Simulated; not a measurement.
Consider a 16-atom cell of (Al,Ga)As started in the zinc blende structure, site fractions Al 0.625, Ga 0.375, short-range order -0.24 among the nearest mixed sites of the first mixed sublattice (0 is random, a negative value favours unlike neighbours), space group I-4m2 at the end, an ordered arrangement that its symmetry holds. Its start:

```
CELL_PARAMETERS angstrom
      0.00414     5.73982     5.73953
      5.74035     0.00365     5.74002
      5.74026     5.74022     0.00374
ATOMIC_POSITIONS crystal
  Al 0.99907 0.99996 0.99800
  Al 0.99743 0.00057 0.50007
  Ga 0.99948 0.50027 0.00115
  Ga 0.00158 0.50020 0.50136
  Ga 0.49830 0.00002 0.99995
  Al 0.49914 0.00052 0.49869
  Al 0.50179 0.49860 0.99796
  Al 0.50199 0.49840 0.50055
  As 0.12175 0.12367 0.12541
  As 0.12621 0.12379 0.62408
  As 0.12820 0.62594 0.12429
  As 0.12734 0.62596 0.62402
  As 0.62581 0.12543 0.12414
  As 0.62441 0.12481 0.62299
  As 0.62355 0.62380 0.12764
  As 0.62462 0.62635 0.62484
```

The mixing enthalpy is taken against the end members in the zinc blende type, relaxed in the same cell and mesh.

Methods: PBE (plane waves to 420 eV, PAW); PBE with spin-orbit coupling (plane waves to 420 eV, PAW). Geometries and values that name no level are of the first. Values not marked SOC have no spin–orbit coupling; PBE gaps are too small against experiment. Its k-point mesh 4×4×4, Fermi–Dirac width 0.01 eV.

```csv
end member,weight,volume per atom (Å³),PBE gap (eV)
AlAs,0.625,23.52,1.51
GaAs,0.375,23.70,0.16
```

Task: Predict the alloy's volume, bond lengths, mixing enthalpy and gap.

Result: volume per atom: 23.58 Å³
Al–As bonds (within 1.22 times the sum of covalent radii): 2.479 Å on average, from 2.479 to 2.480 (20)
As–Ga bonds (within 1.22 times the sum of covalent radii): 2.490 Å on average, from 2.489 to 2.491 (12)
mixing enthalpy per site of the mixed sublattice: 6 meV
departure of the mean lattice parameter from Vegard's line: under 0.15 %, inside the noise of the relaxations
PBE gap over the mesh and listed points off it: 0.95 eV
PBE+SOC gap over the mesh and listed points off it: 0.85 eV
